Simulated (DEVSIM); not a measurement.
Device: Co/ZrO2/p-Si capacitor, at 300 K.

Layer 1 from the left is ZrO2, thickness (nm) 20.0. Layer 2 from the left is Si, thickness (nm) 4500, Na (cm⁻³) 1.6e16.

Metal gate on the left, work function 5 eV. Fixed charge at the semiconductor interface 2e10 cm⁻² (in units of +e); interface traps 1e10 cm⁻² eV⁻¹, uniform in energy, neutral level at 0.5 of the gap above the valence band.

The device is made up for the run: typed textbook-type constants, with dimensions and the other settings drawn at random. Values at 300 K.

ZrO2: gap (eV) 5.7, affinity (eV) 2.6, permittivity 25. Si: gap (eV) 1.124, affinity (eV) 4.05, permittivity 11.7, Nc (cm⁻³) 2.86e19, Nv (cm⁻³) 3.1e19.

Simulated with DEVSIM: 1D Poisson equation in equilibrium, Boltzmann statistics, complete ionisation; no quantum confinement or tunnelling. Metal contacts follow the ideal Schottky-Mott rule: no Fermi-level pinning, no interface dipoles.

Question: What does the simulation give for the threshold voltage (band bending 2φF), the minimum of the low-frequency capacitance?

Answer: threshold voltage (band bending 2φF) 0.81 V; minimum of the low-frequency capacitance 0.0472 μF/cm².
